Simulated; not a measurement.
## A computed series for Rh: response to strain

Start from Rh in the fcc (Cu type) structure (space group Fm-3m, No. 225; a = 3.832 Å; relaxed with 0.1 eV smearing). Axes: x, y, z lie along the cube axes.

Strains are applied to the cell and any free atomic positions relax; under biaxial strain the out-of-plane vector relaxes too.

All numbers come from Kohn–Sham DFT with the PBE functional, run with PAW and 420 eV plane waves, no spin-orbit coupling.

Candidates:
(a) isotropic strain +4.03 %
(b) biaxial strain −1.10 %, plane normal [110], relaxed out of plane
(c) uniaxial strain ε_xx = +3.24 %

Notes on the quantities. energy relative to the base: free energy F.

Q: Order them by energy relative to the base, highest first.

A: (a) isotropic strain +4.03 % (+138 meV/atom), (c) uniaxial strain ε_xx = +3.24 % (+17 meV/atom), (b) biaxial strain −1.10 %, plane normal [110], relaxed out of plane (+5.8 meV/atom)

Whether these cells are dynamically stable was not tested. The final runs are not spin-polarised. Rh lies near a magnetic instability that expansion can trigger; it was not tested.
